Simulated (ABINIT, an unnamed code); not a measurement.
An unnamed-code input for a self-consistent single point of GaSb3 (Fm-3m, 4 atoms in the cell) (DFT, PBEsol, plane waves, PAW files made with PBE):

Unnamed-code input:
```yaml
# GaSb3
crystal:
  lattice:
    - [0.000000, 3.655983, 3.655983]
    - [3.655983, 0.000000, 3.655983]
    - [3.655983, 3.655983, 0.000000]
  atoms:
    - { symbol: Ga, position: [0.000000, 0.000000, 0.000000] }
    - { symbol: Sb, position: [0.250000, 0.250000, 0.250000] }
    - { symbol: Sb, position: [0.750000, 0.750000, 0.750000] }
    - { symbol: Sb, position: [0.500000, 0.500000, 0.500000] }
kpoints:
  mp_grid: { grid: [9, 9, 9] }
hamiltonian:
  xc: pbesol
  pseudopotentials: { paw: { folder: ./paw }, kind: paw }
scf:
  occupations: { method: gaussian, width: 0.136 }
output:
  forces: true
  eigenvalues: true
  stress: true
```

Task: Write the same calculation as an input for ABINIT.

Result: One input that does it (others would too):

```
# GaSb3, PseudoDojo nc-sr-04 PBEsol standard
pp_dirpath "./"
pseudos "Ga.upf, Sb.upf"
acell 5.1703407424 5.1703407424 5.1703407424 Angstrom
rprim
         0.0000000000    0.7071067812    0.7071067812
         0.7071067812    0.0000000000    0.7071067812
         0.7071067812    0.7071067812    0.0000000000
natom 4
ntypat 2
znucl 31 51
typat 1 2 2 2
xcart
         0.0000000000    0.0000000000    0.0000000000
         3.4544032931    3.4544032931    3.4544032931
        10.3632098794   10.3632098794   10.3632098794
         6.9088065863    6.9088065863    6.9088065863
ecut 1088 eV
occopt 7
tsmear 0.00499791
nband 37
kptopt 1
ngkpt 9 9 9
nshiftk 1
shiftk 0 0 0
nstep 50
toldfe 1.0e-09
prtwf 0
prtden 0
enunit 2
```

Basis settings and potentials, where a program has them, do not carry over. This input uses DFT, PBEsol, plane waves, norm-conserving pseudopotentials (PseudoDojo nc-sr-04 PBEsol standard). Both were run: pressure 0.39 GPa in the unnamed code and 0.25 in ABINIT. The unnamed code's pressure is the one without its finite-basis correction.

On the unnamed code: the starting cell comes from a database of computed structures (which also holds hypothetical and non-ambient phases and stackings), without a prior relaxation at this level. For this run, on top of that: lattice scaled by 0.98. The run gives no clean gap (levels at the Fermi energy touch, overlap or are partly filled at this smearing), which alone does not show that the compound is a metal.

On ABINIT: the starting cell comes from a database of computed structures (which also holds hypothetical and non-ambient phases and stackings), without a prior relaxation at this level. For this run, on top of that: lattice scaled by 0.98. The run gives no clean gap (levels at the Fermi energy touch, overlap or are partly filled at this smearing), which alone does not show that the compound is a metal.
